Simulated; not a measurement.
## Worked energetics: Si(100)-2x1:H with two bare dimers

Periodic model of Si(100)-2x1:H with two bare dimers, 5 layers (cell 7.7 x 15.3 Å; k mesh 2x1x1). Level of theory: PBE-D3(BJ) (plane waves to 420 eV, PAW). The slab states were run without spin polarisation. Static barriers from climbing-image NEB or a saddle search; ends from one prepared geometry each; cell and mesh not converged. The program's default check of the saddle order raised no doubt, which doesn't prove first order.

The reaction: the adsorbed fragment of PH3 loses a further H to the nearest free site, starting from the product of an earlier step (PH3 dissociates at its P-H bond, P on Si and H on Si (intradimer)).

Total energies of the cell in eV (only differences have meaning):

```json
[
 {"state": "start", "energy (eV)": "-26557.449"},
 {"state": "top of the barrier", "energy (eV)": "-26556.443"},
 {"state": "end", "energy (eV)": "-26556.664"}
]
```

Task: Work out the barrier, the reaction energy, the back barrier, the rate at 473 K and the temperature at which it reaches one per second, for an assumed prefactor of 1e13 per second.

Result: Barrier = -26556.443 - (-26557.449) = 1.01 eV. Reaction energy = -26556.664 - (-26557.449) = +0.79 eV. Back barrier = -26556.443 - (-26556.664) = 0.22 eV.
With an assumed prefactor of 1e13 per second, the rate at 473 K (kT = 0.0408 eV) is 1e13 x exp(-1.01 / 0.0408) = about 10^2.2 per second, and it reaches one per second at T = 1.01 / (8.617e-5 x ln 1e13) = about 390 K. A hydrogen atom moves in this step, so zero-point energy and tunnelling, left out here, usually make it faster, above all at low temperature.
